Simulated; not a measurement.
Starting structure for Cl on the 1x1 (111) surface of fcc Rh, one in a 1x1 cell, started at the site 'top Rh'.

```
CELL_PARAMETERS angstrom
      2.70822     0.00000     0.00000
     -1.35411     2.34539     0.00000
      0.00000     0.00000    26.00000
ATOMIC_POSITIONS crystal
  Rh 0.33333 0.66667 0.37435
  Rh 0.66667 0.33333 0.45810
  Rh 0.00000 0.00000 0.54190
  Rh 0.33333 0.66667 0.62565
  Cl 0.33333 0.66667 0.72181
```

Calculation: PBE (plane waves to 420 eV, PAW).

Set-up: 5 atoms, 6.5 Å thick at the start under the adsorbate (thin: gaps and levels are the slab's own); mesh 12x12x1; 0.1 eV smearing; dipole correction on; 2 atoms held, the rest relaxed; held to the start's symmetry, so lower structures may exist; no spin, no spin-orbit, no U, no dispersion correction. Held atoms (counted from 1): 1, 2.

Which atoms move most when this structure relaxes, how far, and what energy is gained?

the energy falls by 0.15 eV. At the end it is bonded to Rh. In PBE it is, or lies within 0.03 eV of, the lowest of the starts that converged. Moves over a fifth of the largest (Å, atoms counted from 1):

| atom | Δx | Δy | Δz |
|---|---|---|---|
| Cl5 | 0.00 | 0.00 | -0.19 |
| Rh4 | 0.00 | 0.00 | 0.04 |

Path of the relaxation:

```tsv
step	E − E_final (eV)	largest force component (eV/Å)
1	0.150	0.963
2	0.021	0.559
3	0.019	0.652
4	0.000	0.011
5	0.000	0.011
```
